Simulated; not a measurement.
Functionals compared on Cl on the 1x1 (100) surface of monoclinic ZrO2 (cut with top plane 2 O), one in a 1x1 cell, started at the site 'bridge O-O (span 5.4 Å)', in the program (plane waves, PAW). The structure was relaxed with PBE; the other rows are single points on it, each with its references at the same level. Cutoff 420 eV (500 eV for r2SCAN). The points keep PBE's geometry, so the relaxation of a polaron and the settling of charge on one site are left out.

Host crystal: monoclinic ZrO2, with a band gap (PBE, scalar-relativistic without spin-orbit coupling).

Slab: 25 atoms, 9.4 Å thick at the start under the adsorbate (thin: gaps and levels are the slab's own); k 4x4x1, smearing 0.01 eV, dipole-corrected; 12 atoms held, the rest relaxed; no symmetry held; spin-polarised, ending with about 1.0 μB a cell; orders that need a larger cell were not tried, no spin-orbit, no U, no dispersion correction. At the end it is bonded to Zr. In PBE it is, or lies within 0.03 eV of, the lowest of the starts that converged. These notes are the PBE run's. RPBE: The program's check for a lower electronic state was not made. r2SCAN: The program's check for a lower electronic state was not made. Adsorption energies are against ½ Cl2(g). A negative adsorption energy means that the adsorbate is more stable on the surface than in its reference.

```tsv
functional	adsorption energy (eV)	gap of the slab on its k-mesh (eV)	highest filled level below the top vacuum level (eV)	magnetic moment of the cell (μB)	rough cost of the single point
PBE	0.11	0.63	7.67	1.00	–
RPBE	0.27	0.66	7.58	1.00	about 7 core-minutes (a rough figure)
r2SCAN	[?]	[?]	[?]	1.00	roughly 13 core-minutes
```

Fill in the missing entries.


- r2SCAN, adsorption energy (eV): -0.11
- r2SCAN, gap of the slab on its k-mesh (eV): 1.04
- r2SCAN, highest filled level below the top vacuum level (eV): 8.03

The program is an electronic-structure code.
